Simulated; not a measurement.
Density of states of a (001) slab of AgSbTe2 (cut from a parent of space group no. 166; 12 atoms in the cell).

```yaml
crystal:
  lattice:
    - [4.28980, 0.00000, 0.00000]
    - [-2.14490, 3.71508, 0.00000]
    - [0.00000, 0.00000, 35.26420]
  atoms:
    - { symbol: Ag, position: [0.66667, 0.33333, 0.67382] }
    - { symbol: Ag, position: [0.33333, 0.66667, 0.27651] }
    - { symbol: Ag, position: [0.00000, 0.00000, 0.47516] }
    - { symbol: Sb, position: [0.00000, 0.00000, 0.77314] }
    - { symbol: Sb, position: [0.66667, 0.33333, 0.37584] }
    - { symbol: Sb, position: [0.33333, 0.66667, 0.57449] }
    - { symbol: Te, position: [0.33333, 0.66667, 0.72347] }
    - { symbol: Te, position: [0.00000, 0.00000, 0.62417] }
    - { symbol: Te, position: [0.00000, 0.00000, 0.32616] }
    - { symbol: Te, position: [0.66667, 0.33333, 0.22686] }
    - { symbol: Te, position: [0.66667, 0.33333, 0.52482] }
    - { symbol: Te, position: [0.33333, 0.66667, 0.42551] }
```

Method of the run: revPBE, default PAW files made with PBE (plane waves).

SCF settings: kpoints.mp_grid.grid = 5 5 1; hamiltonian.xc = revpbe; hamiltonian.pseudopotentials = {kind: paw} (the program's default PAW files); scf.occupations.method = gaussian; scf.occupations.width = 0.136 eV; efield.axis = 3; efield.dipole_correction = true. Keys of the DOS step: output.dos.nscf_kmesh.grid = 8 8 1; output.dos.method = {smearing: {sigma: 0.02}} eV.

The starting cell comes from a database of published, mostly measured structures (it also holds non-ambient and calculated ones), without a prior relaxation at this level. The slab is cut from that crystal, and its faces are unrelaxed and unlike: one ends in Te, the other in Sb, so surface states can fill the gap region. Spin-orbit coupling is off. Spin polarisation is off, though cut faces can carry moments; the slab shows no gap.

Total DOS (both spins), as means of the tabulated values in each energy bin; the zero is the program's Fermi level or highest filled level, and the curve is cut to this window:

(E (eV), states/eV/cell): (-7.88, 0.76); (-7.62, 0.11); (-7.38, 0.00); (-7.12, 0.00); (-6.88, 0.00); (-6.62, 0.00); (-6.38, 0.00); (-6.12, 0.00); (-5.88, 0.00); (-5.62, 2.65); (-5.38, 5.61); (-5.12, 5.65); (-4.88, 16.5); (-4.62, 23.1); (-4.38, 21.7); (-4.12, 31.1); (-3.88, 28.1); (-3.62, 16.3); (-3.38, 12.9); (-3.12, 8.87); (-2.88, 7.54); (-2.62, 9.37); (-2.38, 9.17); (-2.12, 10.1); (-1.88, 7.61); (-1.62, 7.10); (-1.38, 7.59); (-1.12, 7.60); (-0.88, 4.05); (-0.62, 5.66); (-0.38, 11.1); (-0.12, 2.99); (0.12, 8.14); (0.38, 5.19); (0.62, 4.19); (0.88, 5.69)

Around zero the curve holds about 5.6 states/eV/cell, as the mean of the two bins beside it. With so narrow a smearing on an 8 × 8 mesh, the swings from bin to bin there can be sampling noise.

Keys are those of the program.
